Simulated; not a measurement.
```
Pd
1.0
    2.78517     0.00000     0.00000
   -1.39259     2.41203     0.00000
    0.00000     0.00000    27.48976
Pd
12
Direct
  0.00000   0.00000   0.00025
  0.66667   0.33333   0.08360
  0.33333   0.66667   0.16640
  0.00000   0.00000   0.24975
  0.33333   0.66667   0.33358
  0.00000   0.00000   0.41693
  0.66667   0.33333   0.49974
  0.33333   0.66667   0.58308
  0.66667   0.33333   0.66692
  0.33333   0.66667   0.75026
  0.00000   0.00000   0.83307
  0.66667   0.33333   0.91642
```

Method: PBE (plane waves to 420 eV, PAW). No spin–orbit coupling. Its k-point mesh 27×27×4, Fermi–Dirac width 0.1 eV.

Which polytype is this, and how does it compare with the cubic form?

Pd 12R (hcch), stacking ACBABACBCBAC, hexagonality 50 %, space group R-3m (a stacking that need not occur in nature); +15 meV/atom against 3C, layer spacing over a = 0.8225 (ideal 0.8165).
